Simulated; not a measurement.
Starting geometry of a relaxation of a model of amorphous Si24O51Ga2, as a machine-learned potential (CHGNet) left it. It is a model cell: composition and starting density were chosen by hand, and all elements were melted together.

```yaml
crystal:
  lattice:
    - [10.47069, 0.00000, 0.00000]
    - [0.00000, 10.47069, 0.00000]
    - [0.00000, 0.00000, 10.47069]
  atoms:
    - { symbol: Si, position: [0.78371, 0.12350, 0.86684] }
    - { symbol: Si, position: [0.33359, 0.27121, 0.39530] }
    - { symbol: Si, position: [0.35600, 0.27247, 0.09757] }
    - { symbol: Si, position: [0.75859, 0.51390, 0.86101] }
    - { symbol: Si, position: [0.73300, 0.91554, 0.21024] }
    - { symbol: Si, position: [0.72686, 0.96845, 0.62677] }
    - { symbol: Si, position: [0.95964, 0.94998, 0.00351] }
    - { symbol: Si, position: [0.08096, 0.18901, 0.54846] }
    - { symbol: Si, position: [0.44394, 0.54099, 0.47775] }
    - { symbol: Si, position: [0.07752, 0.77016, 0.29466] }
    - { symbol: Si, position: [0.20778, 0.54536, 0.82748] }
    - { symbol: Si, position: [0.75852, 0.44736, 0.14545] }
    - { symbol: Si, position: [0.46093, 0.03649, 0.53050] }
    - { symbol: Si, position: [0.49066, 0.86826, 0.08447] }
    - { symbol: Si, position: [0.59303, 0.66542, 0.24858] }
    - { symbol: Si, position: [0.90741, 0.99091, 0.40957] }
    - { symbol: Si, position: [0.48836, 0.52078, 0.75613] }
    - { symbol: Si, position: [0.23922, 0.02174, 0.00297] }
    - { symbol: Si, position: [0.97192, 0.51313, 0.35313] }
    - { symbol: Si, position: [0.61563, 0.76076, 0.82477] }
    - { symbol: Si, position: [0.24758, 0.98659, 0.70054] }
    - { symbol: Si, position: [0.29913, 0.80011, 0.49372] }
    - { symbol: Si, position: [0.98108, 0.44168, 0.65336] }
    - { symbol: Si, position: [0.64737, 0.23048, 0.01714] }
    - { symbol: O, position: [0.85195, 0.46244, 0.26787] }
    - { symbol: O, position: [0.49658, 0.25633, 0.03038] }
    - { symbol: O, position: [0.92218, 0.07453, 0.91668] }
    - { symbol: O, position: [0.37513, 0.42178, 0.40417] }
    - { symbol: O, position: [0.67363, 0.07923, 0.97407] }
    - { symbol: O, position: [0.50487, 0.47835, 0.60669] }
    - { symbol: O, position: [0.95541, 0.48211, 0.50466] }
    - { symbol: O, position: [0.11733, 0.52527, 0.96468] }
    - { symbol: O, position: [0.34245, 0.22619, 0.24648] }
    - { symbol: O, position: [0.14260, 0.08567, 0.64537] }
    - { symbol: O, position: [0.22493, 0.85335, 0.62062] }
    - { symbol: O, position: [0.34865, 0.65577, 0.52335] }
    - { symbol: O, position: [0.39377, 0.03614, 0.67229] }
    - { symbol: O, position: [0.40557, 0.90948, 0.45538] }
    - { symbol: O, position: [0.84515, 0.91389, 0.10246] }
    - { symbol: O, position: [0.74353, 0.27395, 0.89321] }
    - { symbol: O, position: [0.10033, 0.98561, 0.06787] }
    - { symbol: O, position: [0.23142, 0.97851, 0.85378] }
    - { symbol: O, position: [0.84957, 0.92331, 0.54010] }
    - { symbol: O, position: [0.81732, 0.48605, 0.00492] }
    - { symbol: O, position: [0.43246, 0.17474, 0.46690] }
    - { symbol: O, position: [0.26330, 0.17486, 0.01635] }
    - { symbol: O, position: [0.61408, 0.02186, 0.53548] }
    - { symbol: O, position: [0.55148, 0.83415, 0.94563] }
    - { symbol: O, position: [0.86022, 0.47624, 0.74695] }
    - { symbol: O, position: [0.23086, 0.69805, 0.84921] }
    - { symbol: O, position: [0.59013, 0.95899, 0.16480] }
    - { symbol: O, position: [0.31940, 0.42258, 0.09352] }
    - { symbol: O, position: [0.19289, 0.25467, 0.46135] }
    - { symbol: O, position: [0.54938, 0.61143, 0.38750] }
    - { symbol: O, position: [0.50063, 0.67593, 0.76284] }
    - { symbol: O, position: [0.47635, 0.73632, 0.17018] }
    - { symbol: O, position: [0.11090, 0.50796, 0.71114] }
    - { symbol: O, position: [0.78349, 0.01620, 0.31794] }
    - { symbol: O, position: [0.98022, 0.82142, 0.91868] }
    - { symbol: O, position: [0.34699, 0.47430, 0.80940] }
    - { symbol: O, position: [0.97904, 0.12249, 0.45050] }
    - { symbol: O, position: [0.21190, 0.78184, 0.36789] }
    - { symbol: O, position: [0.12177, 0.70866, 0.15087] }
    - { symbol: O, position: [0.71409, 0.29683, 0.14228] }
    - { symbol: O, position: [0.76752, 0.08700, 0.71906] }
    - { symbol: O, position: [0.67000, 0.85688, 0.71652] }
    - { symbol: O, position: [0.09993, 0.45947, 0.28169] }
    - { symbol: O, position: [0.35259, 0.93888, 0.07224] }
    - { symbol: O, position: [0.00662, 0.28820, 0.64293] }
    - { symbol: O, position: [0.97601, 0.66851, 0.35052] }
    - { symbol: O, position: [0.61034, 0.46201, 0.83428] }
    - { symbol: O, position: [0.00692, 0.90619, 0.32316] }
    - { symbol: O, position: [0.63626, 0.54137, 0.16601] }
    - { symbol: O, position: [0.73589, 0.66960, 0.86238] }
    - { symbol: O, position: [0.71084, 0.76864, 0.26454] }
    - { symbol: Ga, position: [0.17434, 0.50518, 0.13434] }
    - { symbol: Ga, position: [0.10866, 0.72284, 0.97013] }
```

Method: PBE, scalar-relativistic without spin-orbit coupling (plane waves to 420 eV, PAW). Sampling: the zone centre alone; Fermi-Dirac width 0.02 eV; no spin polarisation. The cell is held.

Bonds are counted up to Si-Si 2.60 Å, Si-O 1.90 Å, Si-Ga 2.56 Å, O-O 1.58 Å, O-Ga 2.26 Å, Ga-Ga 2.68 Å. Two cations that share two anions don't count as bonded, nor two that share one unless they lie closer than Si-Si 2.38 Å, Si-Ga 2.49 Å, Ga-Ga 2.61 Å.

Task: What does the relaxation do?

Result: The energy falls by 2 meV/atom in 11 steps, and the largest force component goes from 0.34 to 0.020 eV/Å. The calculation finished and met its thresholds. Stress components of up to 1.5 GPa stay. Mean coordination at one set of cut-offs (metal atoms count anions alone where O, N, F or Cl are present): Si 4.00 to 4.00, O 2.04 to 2.04, Ga 4.00 to 4.00.

Task: How do the atoms move (Å, apart from the cell's own change and a common shift)?

Result: 
```tsv
atom	dx	dy	dz
O66	0.17	0.08	0.16
O48	0.15	-0.04	0.11
Ga76	-0.16	-0.01	-0.03
O28	0.13	-0.08	0.04
O26	-0.10	0.06	-0.10
O45	0.03	-0.13	-0.05
O67	-0.11	-0.08	-0.02
O25	-0.13	0.01	0.05
O29	-0.07	0.08	-0.09
O64	-0.13	0.04	-0.04
Si20	0.12	0.00	0.06
O60	0.00	0.13	-0.04
O52	-0.13	0.00	-0.02
Ga77	-0.13	0.02	-0.01
Si24	-0.09	0.07	-0.07
O34	0.04	-0.07	-0.10
O65	0.05	0.11	-0.04
O47	0.03	-0.11	0.04
O59	-0.09	0.07	-0.04
O55	0.09	0.08	0.00
O69	0.12	-0.01	0.02
O38	0.03	-0.11	-0.01
Si13	0.03	-0.11	-0.01
O62	0.00	-0.11	0.02
O30	0.10	0.03	0.04
O74	0.10	-0.06	-0.02
O73	-0.06	0.06	-0.07
O50	-0.06	0.08	0.03
O71	-0.03	0.04	0.09
O32	-0.07	0.04	-0.06
O36	0.01	-0.10	0.02
Si2	0.07	-0.06	-0.01
O27	-0.04	0.08	0.03
Si22	0.02	-0.09	0.01
O56	-0.04	0.06	0.06
O43	0.07	0.03	0.05
O37	0.03	-0.09	-0.01
O40	-0.01	0.09	-0.02
Si6	0.07	0.02	0.05
O68	0.03	0.03	-0.08
O39	-0.01	0.09	0.02
Si11	-0.02	0.09	-0.02
Si1	-0.02	0.08	-0.02
O49	0.02	-0.08	0.02
Si9	0.07	-0.05	0.02
Si17	0.03	0.08	0.02
O35	0.02	-0.08	0.01
Si19	-0.08	-0.03	0.01
O63	-0.07	-0.04	0.00
O31	-0.05	-0.07	0.00
Si4	0.02	-0.07	0.02
Si12	-0.07	0.03	0.01
Si3	-0.07	0.03	-0.02
O51	-0.01	0.06	0.04
O46	-0.07	0.01	0.00
Si8	0.06	-0.01	-0.03
Si21	0.01	-0.06	-0.03
O57	0.00	0.05	-0.04
O53	0.06	-0.01	-0.03
Si7	-0.03	0.05	-0.01
O58	0.02	-0.01	0.06
Si10	-0.02	-0.05	0.03
O42	-0.04	0.02	-0.04
O70	-0.03	-0.03	0.03
O44	0.03	-0.01	0.05
O33	0.04	0.00	-0.03
O72	0.03	-0.02	0.03
O61	0.03	0.03	-0.03
Si16	0.04	0.00	0.03
O41	0.00	-0.04	-0.02
Si14	0.02	0.03	0.02
Si5	-0.01	0.03	0.03
Si18	-0.01	0.01	-0.04
O54	0.03	-0.01	0.00
Si15	-0.02	0.03	-0.01
Si23	0.02	-0.03	0.00
O75	0.00	0.01	-0.03
```
